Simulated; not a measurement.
# The (100) surface of rock-salt TiN, Sc on all Ti sites of the top plane (bottom of the slab: a bare face, its two planes held)

Computed with PBE (plane waves to 420 eV, PAW).

Slab: 12 atoms, 10.7 Å thick at the start with caps and adatoms (thin: gaps and levels are the slab's own); k 12x12x1, smearing 0.1 eV, dipole-corrected; 4 atoms held, the rest relaxed; start symmetry kept, larger cells not searched; no spin, no spin-orbit, no U. In PBE it is, or lies within 0.01 eV a 1x1 cell of, the lowest of the 2 structures of its composition computed so far; subsurface sites and larger cells were not tried.

- work function of the top face: 2.24 eV
- energy released by relaxation, from a start with the flat top plane already set outward of its bulk spacing: 0.011 eV
- cost: around 5 core-minutes (rough)
